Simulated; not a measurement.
Take Mg2Si (space group Fm-3m, No. 225; a = 6.338 Å) as the base.

All numbers come from r2SCAN, PAW, 500 eV (no SOC).

Base values:

| Property | Value |
|---|---|
| Smallest direct gap | 2.48 eV |
| Electron mass | 0.56 mₑ along k, 0.19 mₑ across (at X) |

Modification: every lattice vector is shortened by 5.70 %, atoms relaxed at fixed cell.

Problem. What does the calculation give for the smallest direct gap and electron mass after the change?

Solution. The smallest direct gap remains 2.48 eV; the electron mass goes from 0.56 mₑ along k, 0.19 mₑ across (at X) to 0.57 mₑ along k, 0.18 mₑ across (at X).

The cells carry an imposed strain or load. Effective masses come from finite differences of ±0.01 Å⁻¹. Along k means along the line from Γ to the band edge. Stability against distortions was not tested.
